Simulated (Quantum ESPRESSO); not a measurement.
# Refining one setting for C (P6_3/mmc, 4 atoms in the cell)

```
CELL_PARAMETERS angstrom
      2.42362     0.00000     0.00000
     -1.21181     2.09892     0.00000
      0.00000     0.00000     7.66496
ATOMIC_POSITIONS crystal
  C  0.00000 0.00000 0.25000
  C  0.00000 0.00000 0.75000
  C  0.33333 0.66667 0.25000
  C  0.66667 0.33333 0.75000
```

Computed with PBE, SSSP 1.1.2 precision (PBE) pseudopotentials (plane waves; Quantum ESPRESSO).

The starting cell comes from a database of computed structures (which also holds hypothetical and non-ambient phases and stackings), without a prior relaxation at this level. Its lattice was rescaled by a random factor within 2.5 % of one. In the base run, with a pressure of about 14 GPa the cell is away from its equilibrium volume at this level.

Held fixed: ecutwfc = 55 Ry; ecutrho = 440 Ry; occupations = smearing; smearing = gauss; degauss = 0.0099958 Ry; potentials = {C: C.pbe-n-kjpaw_psl.1.0.0.UPF}; conv_thr = 1e-10 Ry; mixing_beta = 0.4.

ΔF is the free energy per atom less that of the last row (automatic 38 38 11 0 0 0).

The series runs over K_POINTS = automatic 1 1 1 0 0 0; automatic 3 3 1 0 0 0; automatic 4 4 1 0 0 0; automatic 5 5 2 0 0 0; automatic 6 6 2 0 0 0; automatic 12 12 4 0 0 0; automatic 15 15 4 0 0 0; automatic 17 17 5 0 0 0; automatic 20 20 6 0 0 0; automatic 24 24 7 0 0 0; automatic 30 30 9 0 0 0; automatic 38 38 11 0 0 0.

Q: From which setting on does the pressure stay within 0.05 GPa of the last one?

A: From K_POINTS = automatic 12 12 4 0 0 0 on; the one before it is off by 0.28 GPa. The value it settles on is 13.92 GPa at this level of theory and with the other settings as held.

```json
[
 {"K_POINTS": "automatic 1 1 1 0 0 0", "ΔF (meV/atom)": "3509.8", "pressure (GPa)": "38.80", "k-points": "1", "plane waves": "1847"},
 {"K_POINTS": "automatic 3 3 1 0 0 0", "ΔF (meV/atom)": "265.9", "pressure (GPa)": "16.20", "k-points": "3", "plane waves": "1847"},
 {"K_POINTS": "automatic 4 4 1 0 0 0", "ΔF (meV/atom)": "-9.6", "pressure (GPa)": "13.75", "k-points": "4", "plane waves": "1847"},
 {"K_POINTS": "automatic 5 5 2 0 0 0", "ΔF (meV/atom)": "12.6", "pressure (GPa)": "14.14", "k-points": "10", "plane waves": "1847"},
 {"K_POINTS": "automatic 6 6 2 0 0 0", "ΔF (meV/atom)": "23.3", "pressure (GPa)": "14.20", "k-points": "14", "plane waves": "1847"},
 {"K_POINTS": "automatic 12 12 4 0 0 0", "ΔF (meV/atom)": "2.3", "pressure (GPa)": "13.95", "k-points": "57", "plane waves": "1847"},
 {"K_POINTS": "automatic 15 15 4 0 0 0", "ΔF (meV/atom)": "1.03", "pressure (GPa)": "13.93", "k-points": "81", "plane waves": "1847"},
 {"K_POINTS": "automatic 17 17 5 0 0 0", "ΔF (meV/atom)": "-0.14", "pressure (GPa)": "13.92", "k-points": "99", "plane waves": "1852"},
 {"K_POINTS": "automatic 20 20 6 0 0 0", "ΔF (meV/atom)": "-0.08", "pressure (GPa)": "13.92", "k-points": "176", "plane waves": "1852"},
 {"K_POINTS": "automatic 24 24 7 0 0 0", "ΔF (meV/atom)": "0.15", "pressure (GPa)": "13.92", "k-points": "244", "plane waves": "1852"},
 {"K_POINTS": "automatic 30 30 9 0 0 0", "ΔF (meV/atom)": "0.06", "pressure (GPa)": "13.92", "k-points": "455", "plane waves": "1852"},
 {"K_POINTS": "automatic 38 38 11 0 0 0", "ΔF (meV/atom)": "0.00", "pressure (GPa)": "13.92", "k-points": "840", "plane waves": "1853"}
]
```
